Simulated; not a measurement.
The parent structure is GaAs in the zinc blende structure (space group F-43m, No. 216).

```yaml
crystal:
  lattice:
    - [0.00000, 2.82951, 2.82951]
    - [2.82951, 0.00000, 2.82951]
    - [2.82951, 2.82951, 0.00000]
  atoms:
    - { symbol: As, position: [0.75000, 0.75000, 0.75000] }
    - { symbol: Ga, position: [0.00000, 0.00000, 0.00000] }
```

The other end (x = 1) is InAs in the zinc blende structure (space group F-43m, No. 216): 28.20 Å³/atom, gap zero.

The values are results of plane-wave PAW DFT at the PBEsol level (unnamed code 420 eV), no SOC, not measurements.

Before the change:

The shortest interatomic distance is 2.450 Å.

One thing is altered: In replaces 25.0 % of the Ga, ordered in a cell of 8 atoms (starting symmetry P-43m) and fully relaxed.

Starting cell:

```xyz
8
Lattice="-5.7721 0.0000 0.0000 0.0000 -5.7721 0.0000 0.0000 0.0000 5.7721" Properties=species:S:1:pos:R:3 pbc="T T T"
As    -1.4430    -1.4430     4.3291
As    -4.3291    -1.4430     1.4430
As    -1.4430    -4.3291     1.4430
As    -4.3291    -4.3291     4.3291
In     0.0000     0.0000     0.0000
Ga    -2.8861    -5.7721     2.8861
Ga    -5.7721    -2.8861     2.8861
Ga    -2.8861    -2.8861     5.7721
```

Q: What happens to the mixing energy, deviation of the volume from the linear and shortest interatomic distance?

A: The mixing energy comes out as +0.02 eV/atom (to 0.01 eV only: unlike meshes or grids); the deviation of the volume from the linear (Vegard-type) interpolation amounts to -0.2 %; the shortest interatomic distance grows by 0.0174 Å (2.450 Å → 2.468 Å).

These are small ordered cells, not random alloys; other orderings at the same x differ. Whether these cells are dynamically stable was not tested. All final runs are without spin polarisation. A zero or small gap of InGa3As4 and InAs can be the functional's error rather than a property of the material.
